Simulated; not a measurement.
A structure of fcc Al (0 0 1) on zinc-blende ZnS (0 0 1) (film strained to the substrate, started from cuts of the bulks and a machine-learned relaxation) off equilibrium:

```xyz
23
Lattice="3.8492 0.0000 0.0123 0.0000 3.8492 -0.1010 -0.2309 -0.0953 29.0839" Properties=species:S:1:pos:R:3 pbc="T T T"
S      0.0182     1.6326     4.0522
S      1.9611     3.4460     1.3404
S     -0.0148     1.8101     9.5026
S      1.9233     3.6598     6.7261
S      0.0057     1.8775    14.8864
S      1.9205     3.7984    12.1609
Zn     0.0059     3.6036     5.3623
Zn     1.9509     1.5675     2.6700
Zn    -0.0099     3.7672    10.7911
Zn     1.9130     1.7738     8.1366
Zn     1.9326     1.9096    13.5850
Al     3.6303     0.9041    19.2644
Al     1.7043     2.8110    19.2227
Al     1.6982     0.8011    17.1995
Al     3.6287     2.7485    17.0274
Al     3.6117     1.0278    23.6145
Al     1.6862     2.9531    23.6534
Al     1.7021     0.9465    21.4941
Al     3.6320     2.8717    21.3799
Al     3.5978     1.2135    27.8600
Al     1.6731     3.1572    28.1737
Al     1.6802     1.1150    25.8517
Al     3.6052     3.0458    25.7811
```

The numbers are results of PBE (plane waves to 420 eV, PAW), not measurements. Scalar-relativistic, without spin–orbit coupling; the runs are not spin-polarised. Its k-point mesh 8×8×1, Fermi–Dirac width 0.05 eV.

Task: What forces act on the atoms (eV/Å, in the order given), and what is the pressure?

Result: 
```tsv
atom	Fx	Fy	Fz
S1	0.001	0.006	0.007
S2	0.010	0.069	-0.264
S3	0.024	-0.030	-0.090
S4	0.017	-0.029	0.093
S5	-0.009	-0.096	0.339
S6	-0.049	0.013	0.078
Zn7	-0.009	-0.030	-0.090
Zn8	-0.020	-0.027	0.152
Zn9	0.040	0.014	0.039
Zn10	0.003	-0.005	-0.027
Zn11	0.022	0.068	-0.297
Al12	-0.004	-0.103	0.045
Al13	0.000	0.037	0.150
Al14	0.032	-0.008	0.156
Al15	-0.054	0.055	-0.176
Al16	0.015	0.005	-0.113
Al17	0.003	-0.016	-0.112
Al18	0.013	0.018	0.055
Al19	-0.037	0.039	0.090
Al20	0.033	0.035	-0.110
Al21	-0.024	-0.048	0.136
Al22	-0.011	0.028	-0.067
Al23	0.003	0.003	0.005
```

Pressure: 1.46 GPa.
